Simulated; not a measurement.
The reference is CrAs in the NiAs type structure (space group P6_3/mmc, No. 194; ferromagnetic; a cell from a computed database, its experimental status unchecked; relaxed with 0.1 eV smearing).

```xyz
4
Lattice="3.5751 0.0000 0.0000 -1.7875 3.0961 0.0000 0.0000 0.0000 5.5202" Properties=species:S:1:pos:R:3 pbc="T T T"
Cr     0.0000     0.0000     0.0000
Cr     0.0000     0.0000     2.7601
As     0.0000     2.0641     1.3800
As     1.7875     1.0320     4.1401
```

Cartesian axes are those of the cell as printed.

Level of theory: PBEsol (plane waves to 420 eV, PAW, no spin-orbit coupling).

Before the change:

| Property | Result |
|---|---|
| Shortest interatomic distance | 2.483 Å |

One thing is altered: tensor shear ε_xy = −3.88 % (engineering shear γ = -0.0776); the atoms relax in the strained cell.

### Question
What does the calculation give for the energy relative to the base after the change?

### Answer
The energy rises by 13 meV/atom.

### Question
What does the calculation give for the shortest interatomic distance after the change?

### Answer
The shortest interatomic distance shrinks by 0.015 Å, from 2.483 Å to 2.468 Å.

The magnetic state is the one reached from the starting moments; the real material's order can differ, and small cells can't hold many antiferromagnetic ones. Relaxations started from symmetric cells, and stability against distortions was not tested.

The program is a quantum-chemistry and plane-wave code.
